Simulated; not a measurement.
Consider a (110) superlattice of 7 layers of Ge and 7 of CuI (both in the zinc blende type), in-plane lattice that of Ge; the cell holds Ge14Cu7I7; the substrate's cell, relaxed on its own mesh, departs from cubic by 0.3 %.

Values marked by level come from PBE (plane waves to 420 eV, PAW); r2SCAN (plane waves to 500 eV, PAW). Geometries and values that name no level are of the first. No spin–orbit coupling; PBE gaps are too small against experiment; with elements this heavy it can move edges by tenths of an eV. Its k-point mesh 8×6×1, Fermi–Dirac width 0.01 eV.

Task: Predict its period and gap.

Result: 
```
Item                                                                                                                      Result
----------------------------------------------------------------------  --------------------------------------------------------
period                                                                                                                   30.28 Å
in-plane lattice vector                                                                                                  4.078 Å
strain of bulk CuI held on this lattice, in plane and along the normal                           -5.15 and -5.42 %, then +5.01 %
PBE gap of the superlattice over the mesh and listed points off it      under 0.05 eV, a closing that PBE's small gaps can cause
r2SCAN gap of the superlattice over the mesh and listed points off it                                                    0.19 eV
```
